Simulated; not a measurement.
# WS2: tensor shear ε_xz = +0.73 %

Take WS2 in the 2H-MoS2 type structure (space group P6_3/mmc, No. 194; a = 3.154 Å, c = 12.141 Å; layered, stacked along the Cartesian z axis) as the base. Axes: x lies along a and z along c of the hexagonal cell.

One thing is altered: a pure shear with ε_xz = ε_zx = 0.0073; the atoms relax in the strained cell.

Method: Kohn–Sham DFT with the PBE-D3(BJ) functional, run with PAW and 420 eV plane waves, no spin-orbit coupling, earlier PAW set. k-mesh 12×12×3 (Γ-centred); smearing 0.05 eV (Fermi–Dirac).

```tsv
quantity	base	changed	shift
volume per atom	17.44 Å³	17.43 Å³	-0.001 Å³
space group	P6_3/mmc (No. 194)	C2/c (No. 15)	–
shortest interatomic distance	2.408 Å	2.407 Å	-0.001 Å
energy relative to the base (free energy F)	0 meV/atom	+0.2 meV/atom	+0.2 meV/atom
pressure (mean of the normal stresses, compression positive)	0.00 GPa	0.01 GPa	+0.01 GPa
band gap	0.88 eV	0.89 eV	+0.01 eV
gap character	–	indirect, Γ → k = (0.167, 0.167, 0) in the run's primitive reciprocal basis	–
electron mass	–	0.45 mₑ along z, 0.54 mₑ across (off the special points)	–
hole mass	0.89 mₑ along c, 0.56 mₑ across (at Γ)	0.89 mₑ along z, 0.55 mₑ across (at Γ)	–
valence-band top at Γ (three highest levels, from the VBM)	0.00, -1.30, -1.42 eV	0.00, -1.30, -1.42 eV	–
largest internal atomic displacement	–	0.022 Å	–
stress (xx, yy, zz, yz, xz, xy; compression positive)	–	(0.00, 0.01, 0.03, 0.00, -0.31, 0.00) GPa	–
```

Final structure:

```
CELL_PARAMETERS angstrom
      3.15429     0.00000     0.02303
     -1.57715     2.73170    -0.01151
      0.08863     0.00000    12.14086
ATOMIC_POSITIONS crystal
  W  0.33276 0.66553 0.25000
  W  0.66724 0.33447 0.75000
  S  0.34080 0.66779 0.62030
  S  0.67301 0.33221 0.12030
  S  0.65920 0.33221 0.37970
  S  0.32699 0.66779 0.87970
```

Cost of the whole job for the changed cell (relaxation, final SCF and bands): around 2.8 core-minutes (rough).

With W present, leaving out spin-orbit coupling can change the band edges. Effective masses come from finite differences of ±0.01 Å⁻¹. Stability against distortions was not tested. k-point labels follow each cell's own Brillouin zone.
